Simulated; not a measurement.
Amorphous Hf₁₈O₃₆Ti, 55 atoms at 8.96 g/cm³, one PBE-relaxed geometry, zone centre. Methods: PBE, scalar-relativistic without spin-orbit coupling; r2SCAN, scalar-relativistic without spin-orbit coupling; HSE06, scalar-relativistic without spin-orbit coupling. Plane waves to 420 eV (r2SCAN 500 eV); exact exchange is cut at the cell's faces. The usual formal charges leave 4 electrons over, so the level spacing at the Fermi energy parts defect or band states and needn't be the band gap. All three runs are spin-polarised and ended with local moments that cancel: the total moment is zero, the absolute one 2.0 (PBE) to 2.4 μB (HSE06). The stability of this spin state wasn't checked, and another could have other spacings. The level spacing at the Fermi energy can part levels of unlike spin. At PBE the levels at the filled edge of the gap are localised (band-tail or defect states).

The cell was made by melting and quenching with the CHGNet potential and then relaxed with DFT. O atoms were pushed apart under 1.9 Å during the dynamics, to hinder bonds among them. The hot cell started wider than the set density and was brought back towards it in steps. It is the lowest in DFT energy of 2 quenches. It is a model cell: composition and starting density were chosen by hand, and all elements were melted together. No dispersion term was used. Its density started from a set value of 8.96 and ended at 8.96 g/cm³. Cooling (nominally 300 K/ps over its main leg) ran many orders faster than in experiment, which tends to leave more defects and strain. A cell of this size samples the disorder only roughly. The volume was held where the preparation left it, at a PBE pressure of 0.1 GPa. Stress components on the final sampling reach 1.6 GPa. On a 2×2×2 Γ-centred mesh force components of up to 0.25 eV/Å stay, since the relaxation ran on the zone centre alone. Cycles of charging lowered its energy after that relaxation.

The relaxation ran on the zone centre alone. At PBE the level spacing at the Fermi energy is 0.44 eV on a 2×2×2 Γ-centred mesh, and the spacing at the zone centre alone 0.56 eV.

Question: What zone-centre spacing does r2SCAN give, roughly?

Answer: 0.86 eV (+0.29 eV against PBE).

Question: What zone-centre spacing does HSE06 give, roughly?

Answer: 1.53 eV (+0.97 eV against PBE).

The highest filled and the lowest empty state spread over these numbers of atoms (participation numbers): PBE: 3.7 and 19.0; r2SCAN: 2.9 and 22.7; HSE06: 6.2 and 23.8.
